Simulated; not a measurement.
Cell and atoms of amorphous zirconia (Zr40O80):

```
ZrO2
1.0
   11.61681     0.05970     0.05004
    0.05970    11.49067    -0.01682
    0.05004    -0.01682    11.51506
Zr O
40 80
Direct
  0.46900   0.20817   0.59515
  0.74581   0.71330   0.90623
  0.30258   0.16834   0.89556
  0.57288   0.45282   0.71521
  0.11233   0.46450   0.53589
  0.39118   0.11161   0.17741
  0.74553   0.04204   0.20999
  0.98409   0.86838   0.07913
  0.80067   0.97763   0.78508
  0.41973   0.36316   0.05257
  0.60686   0.74842   0.63765
  0.29900   0.77140   0.27247
  0.99575   0.15161   0.01526
  0.76216   0.23720   0.57840
  0.58674   0.26977   0.33757
  0.17870   0.33545   0.28467
  0.37327   0.94687   0.71093
  0.93154   0.00269   0.51126
  0.95172   0.42579   0.06734
  0.08479   0.90775   0.76594
  0.12904   0.03587   0.25893
  0.41601   0.48168   0.47091
  0.69905   0.52313   0.13659
  0.26202   0.72611   0.55335
  0.72125   0.52905   0.45324
  0.55304   0.76175   0.19113
  0.90756   0.29321   0.32340
  0.67264   0.25343   0.95465
  0.46326   0.66948   0.92429
  0.78306   0.79107   0.36320
  0.93456   0.69367   0.60522
  0.03804   0.71647   0.33338
  0.27634   0.47023   0.77612
  0.57068   0.98516   0.95281
  0.85291   0.44982   0.76560
  0.05604   0.21935   0.71434
  0.53672   0.96961   0.42380
  0.27528   0.89345   0.99754
  0.02499   0.63952   0.88595
  0.22199   0.57523   0.08856
  0.49018   0.84453   0.04530
  0.86062   0.63185   0.78199
  0.17256   0.63125   0.25690
  0.19771   0.57784   0.89125
  0.96142   0.50870   0.62473
  0.69660   0.10493   0.85954
  0.98563   0.45903   0.87680
  0.19636   0.80742   0.41169
  0.88181   0.01098   0.10464
  0.25523   0.55817   0.61799
  0.09331   0.85354   0.22180
  0.66561   0.88666   0.25077
  0.05210   0.33677   0.43346
  0.79435   0.06810   0.63523
  0.43186   0.79261   0.62056
  0.21950   0.87445   0.65054
  0.93615   0.81530   0.46163
  0.89165   0.27915   0.70970
  0.24136   0.99252   0.84258
  0.74737   0.20385   0.26791
  0.36364   0.64712   0.43263
  0.16025   0.35613   0.67272
  0.93330   0.88462   0.66848
  0.90717   0.75761   0.96425
  0.06830   0.30038   0.04652
  0.81819   0.41697   0.20168
  0.43414   0.53652   0.80158
  0.06575   0.72230   0.73191
  0.63299   0.10013   0.07673
  0.55841   0.57256   0.57181
  0.95125   0.01304   0.86924
  0.75648   0.67835   0.55546
  0.72934   0.82041   0.74267
  0.46953   0.27719   0.20439
  0.25285   0.42966   0.41419
  0.61657   0.66343   0.03806
  0.39327   0.54059   0.01934
  0.10712   0.01607   0.06794
  0.41996   0.39011   0.63641
  0.04736   0.58134   0.06141
  0.53360   0.08659   0.29051
  0.89677   0.77485   0.22344
  0.43153   0.02806   0.54963
  0.00774   0.17097   0.22967
  0.10884   0.82645   0.93694
  0.07133   0.01795   0.41444
  0.30483   0.34616   0.89015
  0.80948   0.55000   0.00871
  0.30645   0.21965   0.06903
  0.69621   0.40077   0.84274
  0.26838   0.74443   0.08753
  0.81761   0.97715   0.36879
  0.89363   0.17990   0.47096
  0.87546   0.60907   0.39215
  0.71288   0.88253   0.95153
  0.84875   0.26251   0.00472
  0.64566   0.85409   0.49296
  0.76382   0.35501   0.43043
  0.60478   0.27205   0.67910
  0.60495   0.65206   0.80396
  0.60268   0.39731   0.07064
  0.35836   0.79593   0.86631
  0.02682   0.40930   0.23541
  0.56956   0.45455   0.37008
  0.49771   0.24645   0.93445
  0.27072   0.42325   0.16410
  0.06200   0.06498   0.64861
  0.45115   0.85601   0.32685
  0.73491   0.44760   0.62335
  0.67634   0.64990   0.28074
  0.11712   0.18361   0.86729
  0.36714   0.14333   0.73036
  0.29488   0.95577   0.19244
  0.25075   0.16618   0.28476
  0.42504   0.65903   0.21451
  0.39496   0.03857   0.99760
  0.52674   0.95062   0.78751
  0.62016   0.15861   0.48604
  0.43907   0.28784   0.44217
  0.08502   0.64376   0.50061
```

Methods: PBE, scalar-relativistic without spin-orbit coupling; r2SCAN, scalar-relativistic without spin-orbit coupling; HSE06, scalar-relativistic without spin-orbit coupling. Neutral PBE cell, which sets geometry, pressure and energy: sampling: a 2×2×2 Γ-centred mesh; Fermi-Dirac width 0.02 eV; no spin polarisation. Exact exchange is cut at the faces of this 11 Å cell, which leaves hybrid gaps a finite-size error.

The cell was made by melting and quenching with the CHGNet potential and then relaxed with DFT. O atoms were pushed apart during the dynamics, to hinder bonds among them. The hot cell started wider than the set density and was brought back towards it in steps. It is the lowest in DFT energy of 4 quenches. It is a model cell: composition and starting density were chosen by hand, and all elements were melted together. No dispersion term was used. The quench was far faster than any real one, so the model tends to hold more defects than a real film. Values belong to this one cell and scatter from quench to quench. The volume was held where the preparation left it and the shape relaxed.

Q: Give the pressure, the energy against reference phases and the spacing of the highest filled and lowest empty levels.

A: 
```json
{
  "Pressure on a 2×2×2 Γ-centred mesh": "0.09 GPa",
  "Largest force and stress component on that mesh (the relaxation ran on the zone centre alone)": "0.03 eV/Å and 0.2 GPa",
  "Energy relative to monoclinic ZrO2 (lowest mix at this level among the phases computed, not always the ambient ones)": "0.175 eV/atom",
  "Level gap on a 2×2×2 Γ-centred mesh (PBE)": "3.22 eV",
  "Level gap at the zone centre (PBE)": "3.24 eV",
  "Level gap at the zone centre (r2SCAN)": "3.66 eV",
  "Level gap at the zone centre (HSE06)": "4.70 eV",
  "Distance between the nearest levels spread over more than a fifth of the atoms or a third of the atoms of their main element (six at least) (PBE, zone centre)": "3.62 eV"
}
```

Q: At PBE and the zone centre, how localised are the states just below and above the Fermi level (participation number: the atoms over which a state spreads)?

A: The highest filled state is spread over 4.7 atoms' worth, largest on O65, with weights by element (charge in smoothed Voronoi cells) O 0.94, Zr 0.06. The lowest empty state is spread over 22.1 atoms' worth, largest on Zr29, with weights by element (charge in smoothed Voronoi cells) Zr 0.65, O 0.35.

At PBE the levels at the filled edge of the gap are localised (band-tail or defect states), and the nearest spread-out levels lie 3.6 eV apart at the zone centre.

Cut-offs for bonds: Zr-Zr 3.41 Å, Zr-O 2.76 Å, O-O 1.58 Å. Two cations that share two anions don't count as bonded, nor two that share one unless they lie closer than Zr-Zr 3.32 Å.

Added carriers, by PBE, scalar-relativistic without spin-orbit coupling on the zone centre alone. Charged cells keep the cell fixed and stand in a uniform background, with no image correction, at a width of 0.01 eV; where the count is odd the moment is locked at 1 μB, unless the neutral cell bore moments. Each starts from the undistorted neutral geometry alone. PBE's self-interaction favours spread-out carriers, so it can miss traps that a hybrid finds.

Q: What happens at PBE when the cell takes an extra electron and the atoms relax?

A: Relaxation lowers the charged cell by 0.26 eV. The largest moves are O100 0.22 Å, O41 0.15 Å, O95 0.13 Å, O102 0.11 Å. The level that holds the added charge spreads over 8.4 atoms' worth, most on Zr29 (weight 0.28): a partly localised carrier. No bond crosses its cut-off with a change of over 0.15 Å (metal-metal contacts aside). Made neutral again at that geometry, the cell lies +0.55 eV from the neutral start.

Q: What happens at PBE when the cell takes a hole and the atoms relax?

A: Relaxation lowers the charged cell by 0.55 eV. The largest moves are O103 0.36 Å, O53 0.20 Å, O84 0.17 Å, O111 0.16 Å. The level that was emptied spreads over 3.2 atoms' worth, most on O65 (weight 0.48): a localised (trapped) carrier, which neighbours of that atom can share. No bond crosses its cut-off with a change of over 0.15 Å (metal-metal contacts aside). Made neutral again at that geometry, the cell lies +1.14 eV from the neutral start.
